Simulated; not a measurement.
Start of a relaxation of (PbS)6/(SnSe)6 rock salt (001) superlattice on PbS (SnSe held in this type, which need not be the stable form):

```xyz
24
Lattice="4.2494 0.0000 0.0000 0.0000 4.2494 0.0000 0.0000 0.0000 36.3379" Properties=species:S:1:pos:R:3 pbc="T T T"
Pb     0.0000     0.0000     0.0000
S      2.1247     2.1247     0.0000
Pb     2.1247     2.1247     3.0026
S      0.0000     0.0000     3.0026
Pb     0.0000     0.0000     6.0053
S      2.1247     2.1247     6.0053
Pb     2.1247     2.1247     9.0079
S      0.0000     0.0000     9.0079
Pb     0.0000     0.0000    12.0106
S      2.1247     2.1247    12.0106
Pb     2.1247     2.1247    15.0132
S      0.0000     0.0000    15.0132
Sn     0.0000     0.0000    18.0414
Se     2.1247     2.1247    18.0414
Sn     2.1247     2.1247    21.0950
Se     0.0000     0.0000    21.0950
Sn     0.0000     0.0000    24.1487
Se     2.1247     2.1247    24.1487
Sn     2.1247     2.1247    27.2024
Se     0.0000     0.0000    27.2024
Sn     0.0000     0.0000    30.2561
Se     2.1247     2.1247    30.2561
Sn     2.1247     2.1247    33.3098
Se     0.0000     0.0000    33.3098
```

Method: PBE (plane waves to 420 eV, PAW). No spin–orbit coupling. Its k-point mesh 7×7×1, Fermi–Dirac width 0.01 eV.

Held fixed: cell quantities a, b, angles; free forces relaxed under 0.02 eV/Å.

Task: What does it relax into, and how much energy is released?

Result: The energy falls by 0.028 eV, and the end has space group P4/nmm, which the start had and the run cannot lower.

```xyz
24
Lattice="4.2494 0.0000 0.0000 0.0000 4.2494 0.0000 0.0000 0.0000 36.2430" Properties=species:S:1:pos:R:3 pbc="T T T"
Pb     0.0000     0.0000     0.0045
S      2.1247     2.1247    -0.0570
Pb     2.1247     2.1247     2.9740
S      0.0000     0.0000     2.9924
Pb     0.0000     0.0000     5.9891
S      2.1247     2.1247     5.9765
Pb     2.1247     2.1247     8.9849
S      0.0000     0.0000     8.9975
Pb     0.0000     0.0000    12.0000
S      2.1247     2.1247    11.9816
Pb     2.1247     2.1247    14.9695
S      0.0000     0.0000    15.0309
Sn     0.0000     0.0000    17.9806
Se     2.1247     2.1247    18.0475
Sn     2.1247     2.1247    21.0659
Se     0.0000     0.0000    21.0429
Sn     0.0000     0.0000    24.0840
Se     2.1247     2.1247    24.0973
Sn     2.1247     2.1247    27.1330
Se     0.0000     0.0000    27.1197
Sn     0.0000     0.0000    30.1511
Se     2.1247     2.1247    30.1741
Sn     2.1247     2.1247    33.2364
Se     0.0000     0.0000    33.1695
```
